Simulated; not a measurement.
# A computed series for InP: thickness series

Base system: InP in the zinc blende structure (space group F-43m, No. 216; a = 5.960 Å). Axes: x, y, z lie along the cube axes.

Free-standing slabs (2 atom(s) a layer) normal to [110] with 15 Å of vacuum; in-plane cell held at bulk.

All numbers come from PBE (PAW, without spin-orbit coupling), earlier PAW set.

Notes on the quantities. excess energy per area of both faces: slab less bulk energy over the cell's area: twice a surface energy; layer's space group: with vacuum.

```json
[
 {"variant": "base", "band gap": "0.44 eV", "excess energy per area of both faces": "–", "layer's space group": "–", "shortest interatomic distance": "2.581 Å"},
 {"variant": "1 layer", "band gap": "0.12 eV", "excess energy per area of both faces": "–", "layer's space group": "Pmm2 (No. 25)", "shortest interatomic distance": "2.381 Å"},
 {"variant": "2 layers", "band gap": "1.83 eV", "excess energy per area of both faces": "0.93 J/m²", "layer's space group": "Pmn2_1 (No. 31)", "shortest interatomic distance": "2.510 Å"},
 {"variant": "3 layers", "band gap": "0.74 eV", "excess energy per area of both faces": "1.26 J/m²", "layer's space group": "Pmm2 (No. 25)", "shortest interatomic distance": "2.541 Å"},
 {"variant": "4 layers", "band gap": "1.22 eV", "excess energy per area of both faces": "1.15 J/m²", "layer's space group": "Pmn2_1 (No. 31)", "shortest interatomic distance": "2.545 Å"},
 {"variant": "5 layers", "band gap": "1.05 eV", "excess energy per area of both faces": "1.18 J/m²", "layer's space group": "Pmm2 (No. 25)", "shortest interatomic distance": "2.538 Å"},
 {"variant": "6 layers", "band gap": "1.00 eV", "excess energy per area of both faces": "1.17 J/m²", "layer's space group": "Pmn2_1 (No. 31)", "shortest interatomic distance": "2.541 Å"},
 {"variant": "7 layers", "band gap": "0.93 eV", "excess energy per area of both faces": "1.18 J/m²", "layer's space group": "Pmm2 (No. 25)", "shortest interatomic distance": "2.539 Å"}
]
```

Slab and bulk use different k-meshes, which limits the precision of the excess energy. No phonon test of stability was made. A zero or small gap of InP can be the functional's error rather than a property of the material.
